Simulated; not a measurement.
Take CdO in the rock salt structure (space group Fm-3m, No. 225; a = 4.691 Å) as the base.

The change: the cell is scaled by 0.9734 in all directions; the atoms relax in the strained cell.

Levels (PAW, earlier PAW set): PBEsol (420 eV, without spin-orbit coupling); r2SCAN (500 eV, no spin-orbit coupling); PBEsol+SOC (420 eV, spin-orbit coupling included).

One geometry, relaxed with PBEsol, under each level:

| level | band gap | electron mass | pressure |
|---|---|---|---|
| PBEsol | zero | – | 14.2 GPa |
| r2SCAN | 0.28 eV | 0.17 mₑ (at Γ) | 16.9 GPa |
| PBEsol+SOC | zero | – | 14.2 GPa |

Single points use the geometry relaxed with PBEsol. Their cutoffs differ, which shifts pressures a little. The mesh was chosen for an insulator and is coarse for the gapless case. Differences between runs with and without spin-orbit coupling are approximate. Masses are band curvatures over ±0.01 Å⁻¹ around the edge. Stability against distortions was not tested. The runs without spin-orbit coupling are not spin-polarised. A zero or small gap of CdO can be the functional's error rather than a property of the material.
